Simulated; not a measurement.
**Response to strain in Ru**

Take Ru in the hcp (Mg type) structure (space group P6_3/mmc, No. 194; relaxed with 0.1 eV smearing) as the base.

```xyz
2
Lattice="2.7219 0.0000 0.0000 -1.3610 2.3572 0.0000 0.0000 0.0000 4.2940" Properties=species:S:1:pos:R:3 pbc="T T T"
Ru     1.3610     0.7857     3.2205
Ru     0.0000     1.5715     1.0735
```

Cartesian axes are those of the cell as printed.

Strains are applied to the cell and any free atomic positions relax.

Level of theory: PBE (plane waves to 420 eV, PAW, no SOC).

Candidates:
(a) tensor shear ε_xz = +0.29 %
(b) tensor shear ε_xz = +1.43 %
(c) tensor shear ε_xz = +2.00 %
(d) tensor shear ε_xz = +1.14 %

Notes on the quantities. energy relative to the base: free energy F.

### Question
Order them by energy relative to the base, lowest first.

### Answer
(a) tensor shear ε_xz = +0.29 % (+0.3 meV/atom), (d) tensor shear ε_xz = +1.14 % (+4.1 meV/atom), (b) tensor shear ε_xz = +1.43 % (+6.5 meV/atom), (c) tensor shear ε_xz = +2.00 % (+13 meV/atom)

No phonon test of stability was made. The final runs are not spin-polarised.

The program is a first-principles code.
